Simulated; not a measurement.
Structure of liquid or glassy (it is in mid-quench) Si$_{24}$O$_{48}$Na (periodic cell): The frame is taken from the quench, at a set temperature of 2537 K (mean kinetic temperature of the ramp that ends there 2594 K), run with the CHGNet potential and a short-range wall. O atoms were pushed apart under 1.9 Å during the dynamics, to hinder bonds among them. The volume is set by the preparation, not predicted. It is a model cell: composition and starting density were chosen by hand, and all elements were melted together. Levels lie close to the Fermi energy in this frame, and no moments were tried. The stretch lasted under a few ps.

```
NaO48Si24
1.0
   10.32983     0.00000     0.00000
    0.00000    10.32983     0.00000
    0.00000     0.00000    10.32983
Si O Na
24 48 1
Direct
  0.07028   0.10185   0.13198
  0.93560   0.32106   0.13118
  0.52756   0.47162   0.11843
  0.80083   0.19503   0.58987
  0.51089   0.18945   0.65197
  0.11819   0.51860   0.70331
  0.16361   0.99301   0.43321
  0.22427   0.26906   0.53662
  0.29711   0.93780   0.01995
  0.56867   0.62589   0.91933
  0.90674   0.59100   0.93880
  0.55895   0.03594   0.91539
  0.39380   0.38462   0.35189
  0.72623   0.79838   0.48303
  0.65753   0.51557   0.38072
  0.58250   0.04350   0.35940
  0.02197   0.88391   0.92020
  0.87451   0.34762   0.42384
  0.28119   0.63790   0.47056
  0.37692   0.62433   0.74345
  0.02282   0.75378   0.51015
  0.65299   0.20558   0.11101
  0.37086   0.86466   0.29601
  0.76991   0.92602   0.73819
  0.42903   0.73881   0.85317
  0.38220   0.46531   0.20533
  0.62519   0.53197   0.22716
  0.55787   0.39654   0.40846
  0.90946   0.89500   0.80005
  0.43005   0.97186   0.97145
  0.80497   0.49084   0.40429
  0.97721   0.72619   0.97330
  0.65095   0.25741   0.63739
  0.56896   0.33958   0.05054
  0.88210   0.34480   0.57980
  0.40768   0.72102   0.34525
  0.13943   0.64121   0.41998
  0.10193   0.06005   0.27760
  0.06813   0.89809   0.49410
  0.13970   0.38925   0.59893
  0.32018   0.49084   0.44533
  0.70579   0.93134   0.37970
  0.04922   0.65251   0.63701
  0.84032   0.07207   0.67033
  0.66057   0.93302   0.84896
  0.05167   0.24080   0.06670
  0.37297   0.27306   0.61870
  0.62251   0.18587   0.27135
  0.74709   0.61317   0.90376
  0.80048   0.24490   0.10390
  0.99717   0.98295   0.02222
  0.65295   0.07483   0.03300
  0.49887   0.52296   0.77550
  0.94066   0.44291   0.03289
  0.34127   0.68882   0.60341
  0.62396   0.65592   0.42986
  0.49149   0.96471   0.24989
  0.01089   0.50818   0.82095
  0.83401   0.18954   0.41921
  0.27824   0.27567   0.38071
  0.22959   0.09092   0.06459
  0.93857   0.37280   0.27585
  0.32699   0.96661   0.40863
  0.72614   0.79107   0.64448
  0.18858   0.90347   0.90403
  0.54568   0.07917   0.51209
  0.26015   0.52763   0.77305
  0.46730   0.61922   0.05895
  0.15332   0.11985   0.53494
  0.88399   0.74873   0.47336
  0.51028   0.11550   0.78863
  0.27106   0.86594   0.15322
  0.19152   0.61763   0.13582
```

Calculation: PBE, scalar-relativistic without spin-orbit coupling (plane waves to 420 eV, PAW). Sampling: the zone centre alone; Fermi-Dirac width 0.1 eV; no spin polarisation, though the count of electrons is odd. One k-point is coarse where levels lie close to the Fermi energy, as here: forces can move by some tenths of an eV/Å on a denser mesh.

Q: What static pressure (without the ions' kinetic part) does the frame have on this sampling and cutoff?

A: -3.71 GPa

Q: Give the forces on the atoms.

A: 
```json
[
 {"atom": "Si1", "Fx": "6.12", "Fy": "-4.46", "Fz": "-4.16"},
 {"atom": "Si2", "Fx": "-2.12", "Fy": "2.72", "Fz": "-2.08"},
 {"atom": "Si3", "Fx": "-2.57", "Fy": "3.82", "Fz": "3.08"},
 {"atom": "Si4", "Fx": "-1.54", "Fy": "3.82", "Fz": "-2.23"},
 {"atom": "Si5", "Fx": "-0.73", "Fy": "-0.07", "Fz": "-3.42"},
 {"atom": "Si6", "Fx": "-2.42", "Fy": "-0.47", "Fz": "1.06"},
 {"atom": "Si7", "Fx": "2.93", "Fy": "6.88", "Fz": "-3.22"},
 {"atom": "Si8", "Fx": "2.12", "Fy": "-0.77", "Fz": "0.40"},
 {"atom": "Si9", "Fx": "-6.94", "Fy": "4.37", "Fz": "0.25"},
 {"atom": "Si10", "Fx": "-2.72", "Fy": "0.21", "Fz": "-2.98"},
 {"atom": "Si11", "Fx": "0.81", "Fy": "-4.60", "Fz": "-1.62"},
 {"atom": "Si12", "Fx": "-0.28", "Fy": "-2.00", "Fz": "-1.73"},
 {"atom": "Si13", "Fx": "0.68", "Fy": "2.96", "Fz": "0.17"},
 {"atom": "Si14", "Fx": "-0.74", "Fy": "-2.51", "Fz": "-2.10"},
 {"atom": "Si15", "Fx": "-1.96", "Fy": "0.22", "Fz": "-1.82"},
 {"atom": "Si16", "Fx": "1.01", "Fy": "0.68", "Fz": "-0.53"},
 {"atom": "Si17", "Fx": "0.87", "Fy": "-4.05", "Fz": "-3.07"},
 {"atom": "Si18", "Fx": "-0.41", "Fy": "0.37", "Fz": "-2.52"},
 {"atom": "Si19", "Fx": "5.21", "Fy": "-0.17", "Fz": "-2.72"},
 {"atom": "Si20", "Fx": "3.54", "Fy": "0.81", "Fz": "2.72"},
 {"atom": "Si21", "Fx": "5.24", "Fy": "-6.00", "Fz": "1.86"},
 {"atom": "Si22", "Fx": "-0.33", "Fy": "2.78", "Fz": "3.20"},
 {"atom": "Si23", "Fx": "1.16", "Fy": "0.44", "Fz": "-2.95"},
 {"atom": "Si24", "Fx": "1.41", "Fy": "-0.46", "Fz": "-0.37"},
 {"atom": "O25", "Fx": "0.73", "Fy": "-1.46", "Fz": "-1.13"},
 {"atom": "O26", "Fx": "1.05", "Fy": "-3.25", "Fz": "1.02"},
 {"atom": "O27", "Fx": "1.06", "Fy": "-0.71", "Fz": "-2.09"},
 {"atom": "O28", "Fx": "-3.14", "Fy": "-1.21", "Fz": "0.27"},
 {"atom": "O29", "Fx": "2.31", "Fy": "-0.89", "Fz": "1.21"},
 {"atom": "O30", "Fx": "4.20", "Fy": "0.51", "Fz": "-1.15"},
 {"atom": "O31", "Fx": "0.84", "Fy": "-1.10", "Fz": "1.27"},
 {"atom": "O32", "Fx": "1.22", "Fy": "1.16", "Fz": "0.30"},
 {"atom": "O33", "Fx": "2.08", "Fy": "-0.23", "Fz": "-0.11"},
 {"atom": "O34", "Fx": "0.69", "Fy": "-2.56", "Fz": "0.00"},
 {"atom": "O35", "Fx": "0.21", "Fy": "-1.54", "Fz": "2.04"},
 {"atom": "O36", "Fx": "-3.41", "Fy": "0.10", "Fz": "1.24"},
 {"atom": "O37", "Fx": "-3.67", "Fy": "3.44", "Fz": "-0.73"},
 {"atom": "O38", "Fx": "-0.61", "Fy": "-1.29", "Fz": "3.16"},
 {"atom": "O39", "Fx": "-0.70", "Fy": "-1.25", "Fz": "1.17"},
 {"atom": "O40", "Fx": "-0.33", "Fy": "0.03", "Fz": "0.41"},
 {"atom": "O41", "Fx": "0.87", "Fy": "0.38", "Fz": "0.41"},
 {"atom": "O42", "Fx": "-0.20", "Fy": "-1.70", "Fz": "2.18"},
 {"atom": "O43", "Fx": "0.66", "Fy": "1.27", "Fz": "-0.66"},
 {"atom": "O44", "Fx": "-1.56", "Fy": "-2.34", "Fz": "0.65"},
 {"atom": "O45", "Fx": "0.15", "Fy": "-0.14", "Fz": "-0.87"},
 {"atom": "O46", "Fx": "-0.73", "Fy": "-0.13", "Fz": "1.33"},
 {"atom": "O47", "Fx": "0.35", "Fy": "-1.68", "Fz": "0.15"},
 {"atom": "O48", "Fx": "-1.08", "Fy": "-2.28", "Fz": "-0.56"},
 {"atom": "O49", "Fx": "-0.35", "Fy": "-0.06", "Fz": "0.78"},
 {"atom": "O50", "Fx": "1.40", "Fy": "0.23", "Fz": "0.14"},
 {"atom": "O51", "Fx": "-1.59", "Fy": "5.16", "Fz": "6.09"},
 {"atom": "O52", "Fx": "-1.21", "Fy": "0.05", "Fz": "-0.84"},
 {"atom": "O53", "Fx": "1.62", "Fy": "1.36", "Fz": "1.43"},
 {"atom": "O54", "Fx": "-1.07", "Fy": "4.19", "Fz": "-0.56"},
 {"atom": "O55", "Fx": "-0.23", "Fy": "0.93", "Fz": "0.03"},
 {"atom": "O56", "Fx": "2.16", "Fy": "5.19", "Fz": "2.83"},
 {"atom": "O57", "Fx": "0.35", "Fy": "-0.43", "Fz": "1.01"},
 {"atom": "O58", "Fx": "-0.89", "Fy": "0.79", "Fz": "0.39"},
 {"atom": "O59", "Fx": "-0.89", "Fy": "0.09", "Fz": "1.96"},
 {"atom": "O60", "Fx": "0.72", "Fy": "-0.42", "Fz": "0.24"},
 {"atom": "O61", "Fx": "-0.58", "Fy": "-1.92", "Fz": "0.23"},
 {"atom": "O62", "Fx": "1.76", "Fy": "-1.15", "Fz": "1.87"},
 {"atom": "O63", "Fx": "-4.86", "Fy": "-0.46", "Fz": "1.22"},
 {"atom": "O64", "Fx": "-0.36", "Fy": "3.50", "Fz": "-0.12"},
 {"atom": "O65", "Fx": "-1.62", "Fy": "-2.13", "Fz": "-0.71"},
 {"atom": "O66", "Fx": "-0.71", "Fy": "0.48", "Fz": "0.27"},
 {"atom": "O67", "Fx": "-2.17", "Fy": "0.01", "Fz": "-0.06"},
 {"atom": "O68", "Fx": "2.97", "Fy": "-2.20", "Fz": "-2.13"},
 {"atom": "O69", "Fx": "0.68", "Fy": "1.05", "Fz": "-0.24"},
 {"atom": "O70", "Fx": "-5.75", "Fy": "0.34", "Fz": "-2.45"},
 {"atom": "O71", "Fx": "-0.47", "Fy": "0.66", "Fz": "0.38"},
 {"atom": "O72", "Fx": "1.45", "Fy": "-2.87", "Fz": "3.56"},
 {"atom": "Na73", "Fx": "0.35", "Fy": "-0.07", "Fz": "-0.05"}
]
```
(forces in eV/Å)
